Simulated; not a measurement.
BP under load (space group Imm2), PBE with spin-orbit coupling, rigid bands. Condition of this run: uniaxial stress along [110] of -12 GPa (compression positive) (the target of the relaxation). Band gap 0.79 eV, N_c = 2.64e19 cm⁻³ and N_v = 5.40e18 cm⁻³ at 300 K, conductivity masses along x (a = (0.04, 2.30, 2.24) Å; b = (2.30, 0.04, 2.24) Å; c = (2.34, 2.34, 0.00) Å) of 0.251 mₑ (electrons) and 0.331 mₑ (holes). Take k_BT = 0.02585 eV.

Question: Find the intrinsic carrier density and the intrinsic Fermi level.

Answer: n_i = √(N_c N_v) exp(−E_g/2k_BT) = 1.19e19 × exp(−15.28) = 2.8e12 cm⁻³. The level lies (k_BT/2) ln(N_v/N_c) = -21 meV from mid-gap (positive towards the conduction band). Each 0.1 eV added to the gap lowers n_i by a factor of 6.9.

Question: What built-in voltage has an abrupt junction with N_A = 1e16 and N_D = 1e18 cm⁻³, all dopants ionised?

Answer: V_bi = E_g/e − (k_BT/e) ln(N_c N_v/(N_A N_D)) = 0.79 − 0.02585 × 9.56 = 0.54 V, for the computed gap.

Question: What thermal injection velocity √(2k_BT/πm) limits a ballistic channel along the direction named?

Answer: 1.07e7 cm/s for electrons and 9.35e6 cm/s for holes, a ratio of √(m_h/m_e) = 1.15, for dilute carriers.

Rigid bands with the computed gap; masses take one relaxation time for all states. Geometry: cell and atoms relaxed with PBEsol.
